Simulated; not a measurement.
# A computed series for MnSi: element substitutions

Start from MnSi (space group P2_13, No. 198; ferromagnetic).

```
MnSi
1.0
    4.47038     0.00000     0.00000
    0.00000     4.47038     0.00000
    0.00000     0.00000     4.47038
Mn Si
4 4
Direct
  0.13708   0.13708   0.13708
  0.63708   0.36292   0.86292
  0.86292   0.63708   0.36292
  0.36292   0.86292   0.63708
  0.84537   0.84537   0.84537
  0.34537   0.65463   0.15463
  0.15463   0.34537   0.65463
  0.65463   0.15463   0.34537
```

Each row replaces one element on all its sites; cell and atoms are relaxed.

All numbers come from PBEsol/PAW, scalar-relativistic without spin-orbit coupling.

### Question
Only one of these changes the space group of the base. Which?
A. Si → Hg
B. Si → Mg
C. Mn → Sn

### Answer
C, Mn → Sn. Computed: Si → Mg: P2_13 (No. 198); Mn → Sn: Fm-3m (No. 225); Si → Hg: P2_13 (No. 198)

Magnetic state unchecked against other starts. Swap products start from the parent's structure and symmetry; they can be hypothetical, and stability was not tested.
